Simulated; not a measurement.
## Pressure series in SbSI

Start from SbSI (space group Pnma, No. 62; a = 8.4607 Å, b = 4.0359 Å, c = 10.1848 Å).

Cell and atoms are relaxed at each pressure.

Method: PBEsol/PAW, no SOC.

Two rows of this table had their results exchanged by mistake.

```json
[
 {"pressure": "P = 0.3 GPa", "volume per atom (Å³)": "28.50", "shortest distance (Å)": "2.499", "band gap": "1.54 eV"},
 {"pressure": "P = 0.7 GPa", "volume per atom (Å³)": "25.96", "shortest distance (Å)": "2.504", "band gap": "1.32 eV"},
 {"pressure": "P = 1.5 GPa", "volume per atom (Å³)": "27.12", "shortest distance (Å)": "2.502", "band gap": "1.46 eV"},
 {"pressure": "P = 3 GPa", "volume per atom (Å³)": "27.96", "shortest distance (Å)": "2.500", "band gap": "1.53 eV"},
 {"pressure": "P = 5 GPa", "volume per atom (Å³)": "24.83", "shortest distance (Å)": "2.504", "band gap": "1.19 eV"},
 {"pressure": "P = 7.5 GPa", "volume per atom (Å³)": "23.77", "shortest distance (Å)": "2.504", "band gap": "1.11 eV"},
 {"pressure": "P = 10 GPa", "volume per atom (Å³)": "22.94", "shortest distance (Å)": "2.502", "band gap": "1.09 eV"}
]
```

Problem. Which two?

Solution. The rows for P = 0.7 GPa and P = 3 GPa: the volume has to fall steadily with pressure, so 27.96 Å³ belongs to P = 0.7 GPa and 25.96 Å³ to P = 3 GPa.

Spin-orbit coupling is missing from the scalar runs, and it is large for I and Sb. Each relaxation kept the symmetry of its starting cell; stability was not tested.
